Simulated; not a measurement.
Cost and result by functional for the surface energy of the (100) surface of NbAs in its 1x1 cell (cut with top plane 2 As + 2 Nb, bottom plane 2 As + 2 Nb), outermost plane spacing 1.74 Å in the ideal cut, in the program (plane waves, PAW). Single points on the PBE structure, on one kind of machine; costs are rough ratios of the slab run's core time (references not counted) to the cheapest single point. r2SCAN's cost holds its higher cutoff (500 against 420 eV). Differences are taken against r2SCAN for comparison alone: no measured value is at hand, so the table doesn't rank accuracy.

Set-up: 28 atoms, As14Nb14, 10.4 Å thick at the start (thin: gaps and levels are the slab's own); mesh 11x4x1; 0.1 eV smearing; dipole correction on; all atoms relaxed; start symmetry kept, larger cells not searched; no spin, no spin-orbit, no U. These notes are the PBE run's.

| functional | relative cost | surface energy (J/m²) | less r2SCAN (J/m²) |
|---|---|---|---|
| PBEsol | 1 | 2.54 | 0.13 |
| LDA | 1 | 2.67 | 0.25 |
| RPBE | 1 | 2.06 | -0.36 |
| r2SCAN | 2 | 2.42 | 0.00 |
| PBE (the relaxed run's value) | – | 2.25 | -0.17 |

The values span 0.61 J/m², while the single points' costs differ by a factor of roughly 2. Differences are of unrounded values.

The program is a first-principles code.
